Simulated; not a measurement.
System: interstitial H in RbAlF4 (P4/mmm) (charge state +1). The step: several atoms move together, H the farthest; the atom moves 2.63 Å along (-0.50, 0.50, 0.00) of the unit cell; the moving atom starts with neighbours F at 1.15, F at 1.16, F at 2.19 Å and ends with 2 F at 1.16, F at 2.19 Å. DFT values are from the program (plane-wave PAW, 420 eV unless said) in a cell of 108 host sites, spin-restricted, static, with no finite-size correction. The charge state is imposed; whether it is stable for some Fermi level was not computed. Sites that were not tried may lie lower. For the PBE band: the check of the saddle point's order was inconclusive, and it lies on a symmetry element of the cell, where a band can be held.

| Level | Forward barrier (eV) | Cost of the band or of the saddle's single point |
|---|---|---|
| CHGNet universal potential (has no charge state), its own band | 0.75 | - |
| PBE, the Γ point alone, band relaxed | 0.70 | about 90 core-minutes (a rough figure) |
| PBE, a 2×2×2 k-point mesh shifted by half a step, same geometries | 0.70 | roughly 8 core-minutes |
| r2SCAN at 500 eV, the Γ point alone, same geometries | ___ | around 2.4 core-minutes (rough) |

Task: Fill in the missing entries.

Result: 
- r2SCAN at 500 eV, the Γ point alone, same geometries, Forward barrier (eV): 0.63

The program is a first-principles code.
